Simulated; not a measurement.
A calculation on rock-salt YTe returned lattice constant a 6.028 Å, cohesive energy 5.52 eV/atom.

Problem. Which level of theory produced these numbers?
A) r²SCAN+rVV10
B) LDA
C) PBEsol
D) r²SCAN

Solution. B, LDA

The others give: r²SCAN 6.166 Å, 4.71 eV/atom; r²SCAN+rVV10 6.139 Å, 4.97 eV/atom; PBEsol 6.080 Å, 5.09 eV/atom.

Unless a cell is named, each level is at its own relaxed cell (LDA 27.39, PBEsol 28.10, r²SCAN 29.30, r²SCAN+rVV10 28.92 Å³/atom).

Caveats: the relaxation could not lower the start's symmetry, so the cell can be a saddle point above a distorted one (r²SCAN, r²SCAN+rVV10, PBEsol, LDA). The program's density-functional and Hartree–Fock values are scalar-relativistic unless marked +SOC, with PAW data made under PBE. The cohesive energies are taken against free atoms, with the Y atom set up with three unpaired electrons. Yttrium's real ground state (4d¹5s²) has one, so they can be too high.
